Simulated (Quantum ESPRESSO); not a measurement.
σxx against uniaxial strain in antifluorite Be2C (space group 225): C11 (Quantum ESPRESSO, PBE)

```
Be2C
1.0
    0.00000     2.16203     2.16203
    2.12960     0.00000     2.16203
    2.12960     2.16203     0.00000
Be C
2 1
Direct
  0.25000   0.25000   0.25000
  0.75000   0.75000   0.75000
  0.00000   0.00000   0.00000
```

Method: PBE, PSlibrary PAW (PBE) pseudopotentials (plane waves; Quantum ESPRESSO). Settings: ecutwfc = 58 Ry; ecutrho = 464 Ry; occupations = smearing; smearing = fd; degauss = 0.000734986 Ry; potentials = {Be: Be.pbe-n-kjpaw_psl.1.0.0.UPF, C: C.pbe-n-kjpaw_psl.1.0.0.UPF}; K_POINTS = automatic 14 14 14 0 0 0; conv_thr = 1e-10 Ry. The cell above is the first row's. The rows stretch one cube axis (x) by the strain ε and hold the other two. Stress is positive in tension. In all rows fractional positions and the k mesh are held.

| ε (%) | σxx (GPa) |
|---|---|
| -1.5 | -8.78 |
| -1.0 | -5.76 |
| -0.5 | -2.80 |
| 0.0 | 0.10 |
| 0.5 | 2.95 |
| 1.0 | 5.75 |
| 1.5 | 8.48 |
| 2.0 | ? |

Taking a parabola for σxx over the 7 complete rows: Least squares gives σxx = 0.103 + 5.7536·ε - 0.1119·ε². Residuals (row less fit): -0.001, 0.003, 0.002, -0.003, -0.002, 0.005, -0.002; standard error 0.004 (degrees of freedom: 4). The slope at ε = 0, 5.7536 GPa per cent, gives C11 ≈ 100 × 5.7536 = 575 GPa, for the static lattice.

**Question.** Predict the withheld σxx at ε = 2.0 from the fit, and compare with the calculation.

**Answer.** σxx = 0.103 + 5.7536 × 2.0 - 0.1119 × 2.0² = 11.163 GPa. The calculation gives 11.16 GPa, which the fit meets to the printed digits. The row lies outside the fitted rows, so this is an extrapolation. From the scatter of the fitted rows alone, a prediction at this place has a standard error of 0.007 GPa, so the miss is 0.4 times that.

Carrying the step between the two nearest rows on in a straight line would have given 11.21, off by 0.05; series whose last step already gives the withheld value aren't shown. The reference cell has the volume at which an earlier scan in this program and functional put its minimum by a fit. The runs keep the symmetry of the cell, so they don't test it for distortions. The unstrained cell stands at a pressure of -0.10 GPa, and the constants belong to that pressure. By symmetry this strain leaves no force on the atoms; the largest in the rows is 0.000 eV/Å. Cutoffs and mesh are single choices, not tested for convergence of this quantity. Series with a scatter that would blur these digits, or in which a gap closes, are not shown. Strain series were run only where this level's volume lies within 10 % of a first guess from the measured size.
